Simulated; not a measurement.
CsPbBr3 under load (space group Pm-3m), the program with PBEsol with spin-orbit coupling, rigid bands. Condition of this run: hydrostatic pressure 10 GPa (the target of the relaxation). Band gap 0.80 eV, N_c = 1.50e19 cm⁻³ and N_v = 2.28e19 cm⁻³ at 300 K, conductivity masses of 0.214 mₑ (electrons) and 0.202 mₑ (holes). Take k_BT = 0.02585 eV.

Question: What built-in voltage has an abrupt junction with N_A = 1e17 and N_D = 1e17 cm⁻³, all dopants ionised?

Answer: V_bi = E_g/e − (k_BT/e) ln(N_c N_v/(N_A N_D)) = 0.80 − 0.02585 × 10.44 = 0.53 V, for the computed gap.

Question: What thermal injection velocity √(2k_BT/πm) limits a ballistic channel?

Answer: 1.16e7 cm/s for electrons and 1.20e7 cm/s for holes, a ratio of √(m_h/m_e) = 0.972, for dilute carriers.

Question: A film of it is 3 nm thick. Estimate the confinement energies in an infinite well.

Answer: ħ²π²/(2m t²) = 0.376 eV·nm²/(m/mₑ × t²) gives 195 meV for electrons and 207 meV for holes, so the gap would widen to about 1.20 eV. Finite barriers and nonparabolic bands lower this, and with several valleys or bands the heaviest mass along the normal sets the lowest level, not this average.

Rigid bands with the computed gap; masses take one relaxation time for all states.

CsPbBr3 under load (space group Pm-3m): a high-temperature phase held by its symmetry.
